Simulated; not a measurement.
Model: C(100) 2x1 dimer surface, 2 rows of 3 dimers, 6 layers, bottom layer H-capped and fixed; cell 10.1 x 7.5 Å; about 4 Å thick over the host's atoms, 24 atoms held. These are PBE-D3(BJ) (plane waves to 420 eV, PAW) values and carry that method's errors. Sampling: 1x2x1 k points. The slab states were run without spin polarisation. No spin-orbit coupling. No Hubbard U. Results hold for this slab, coverage and mesh. No zero-point or entropy terms are included. Each state was relaxed from one prepared geometry.

One TaF5 a cell is brought to C(100)-2x1. Relaxed result near the molecule:

```
atom    x (Å)  y (Å)   z (Å)
------  -----  -----  ------
C(1)    2.572  0.630   6.273
C(3)    3.056  1.887   5.585
C(15)   2.567  3.143   6.268
C(17)   3.057  4.401   5.586
C(29)   2.572  5.658   6.273
C(42)   6.224  0.630   6.255
C(43)   7.611  0.632   6.272
C(44)   5.737  1.898   5.589
C(56)   6.164  3.145   6.399
C(57)   7.611  3.144   6.186
C(58)   5.739  4.390   5.586
C(70)   6.226  5.657   6.251
C(71)   7.613  5.656   6.274
Ta(a0)  5.656  3.189   8.885
F(a1)   4.338  1.949   8.281
F(a2)   7.149  4.354   8.948
F(a3)   5.105  3.277  10.663
F(a4)   6.879  1.752   9.027
F(a5)   4.560  4.637   8.285
```

Task: What is the adsorption energy against the free TaF5 and the slab before, and how much of it is dispersion?

Result: -0.63 eV (negative: bound); the D3 term gives -0.51 eV of it. Bonds to the surface: C(56)-Ta(a0) 2.54 Å.

Here TaF5 is the monomer.
